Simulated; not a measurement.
# A computed series for FeS2: pressure series

The parent structure is FeS$_{2}$ (space group Pnnm, No. 58; a = 4.367 Å, b = 5.333 Å, c = 3.344 Å; non-magnetic).

Cell and atoms are relaxed at each pressure.

Level of theory: PBEsol (PAW; 420 eV plane waves; scalar-relativistic without spin-orbit coupling), earlier PAW set.

```tsv
change	shortest interatomic distance	smallest direct gap	band gap	density
base	4.143 bohr	1.23 eV	0.91 eV	5.11 g/cm³
pressure −2 GPa	4.159 bohr	1.20 eV	0.89 eV	5.05 g/cm³
pressure −1 GPa	4.151 bohr	1.22 eV	0.90 eV	5.08 g/cm³
pressure 0.3 GPa	4.140 bohr	1.23 eV	0.92 eV	5.12 g/cm³
pressure 0.7 GPa	4.137 bohr	1.24 eV	0.92 eV	5.14 g/cm³
pressure 1.5 GPa	4.131 bohr	1.25 eV	0.93 eV	5.16 g/cm³
pressure 3 GPa	4.119 bohr	1.26 eV	0.95 eV	5.20 g/cm³
pressure 5 GPa	4.105 bohr	1.28 eV	0.98 eV	5.26 g/cm³
pressure 7.5 GPa	?	?	?	?
pressure 10 GPa	4.072 bohr	1.33 eV	1.03 eV	5.38 g/cm³
```

Q: Some entries are withheld; estimate them.

A: 
- pressure 7.5 GPa, shortest interatomic distance: 4.088 bohr
- pressure 7.5 GPa, smallest direct gap: 1.31 eV
- pressure 7.5 GPa, band gap: 1.01 eV
- pressure 7.5 GPa, density: 5.32 g/cm³

Load acts through the strain it causes; cell and atoms are relaxed under it. No phonon test of stability was made. No other phases were tried under pressure. Seeded moments were not kept for the base. The final runs are not spin-polarised.
